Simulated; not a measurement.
For ZrC (model structure, started from the CsCl type, Pm-3m, No. 221, 2 atoms in the cell), LDA (PAW) gives:

| Item | Value |
|---|---|
| equilibrium lattice constant a | 2.871 Å |
| bulk modulus | 219 GPa |
| cohesive energy | 7.90 eV/atom |

Task: What does r²SCAN (plane waves, PAW) give for the same quantities?

Result: 
- lattice constant a: 2.916 Å (increases by 1.6 %)
- bulk modulus: 202 GPa (falls by 7.8 %)
- cohesive energy: 6.33 eV/atom (drops by 1.57 eV/atom)

Changes are worked out from the printed values.

Unless a cell is named, each level is at its own relaxed cell (LDA 11.83, r²SCAN 12.40 Å³/atom).

Caveats: the bulk modulus is −V dP/dV from two relaxed cells at ±2 % in volume (LDA, r²SCAN). The program's density-functional and Hartree–Fock values are scalar-relativistic unless marked +SOC, with PAW data made under PBE.

A model structure was made by putting elements into a prototype or built by hand; it is no filed structure, need not be a known phase, and can be a saddle point held by its symmetry.
